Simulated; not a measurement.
Given:

```xyz
10
Lattice="2.3093 1.3333 4.3133 -2.3093 1.3333 4.3133 0.0000 -2.6666 4.3133" Properties=species:S:1:pos:R:3 pbc="T T T"
Fe     0.0000     0.0000     4.4665
Fe     0.0000     0.0000     2.0034
Fe     0.0000     0.0000     8.4734
Fe     0.0000     0.0000    10.9365
O     -0.8472     1.3333     7.5483
O     -0.7311    -1.4004     7.5483
O      1.5783     0.0671     7.5483
O      0.8472    -1.3333     5.3916
O      0.7311     1.4004     5.3916
O     -1.5783    -0.0671     5.3916
```

Spin-polarised, in a low-spin ferromagnetic state, with starting moments of sign Fe+ Fe+ Fe+ Fe+ O0 O0 O0 O0 O0 O0.

Computed with PBE/PAW, no spin-orbit coupling, earlier PAW set. k-mesh 12×12×12 (Γ-centred); smearing 0.05 eV (Fermi–Dirac).

Predict the largest site moment.

0.83 μB.

What is the computed band gap?

Zero.

Load acts through the strain it causes; cell and atoms are relaxed under it. Stability against distortions was not tested. Competing high-pressure phases were not computed. No Hubbard U is applied and the magnetic state is the run's own (Fe2O3 ferromagnetic, low-spin). This cell could hold hematite's antiferromagnetic order, but that is not the state computed here, so the gap and moments are not those of real hematite. The cell was made from Fe₂O₃ in the corundum structure (space group R-3c, No. 167; ferromagnetic) by this change: pressure 30 GPa. In its common phase, real Fe2O3 is a high-spin antiferromagnetic insulator at low temperature and ambient pressure.
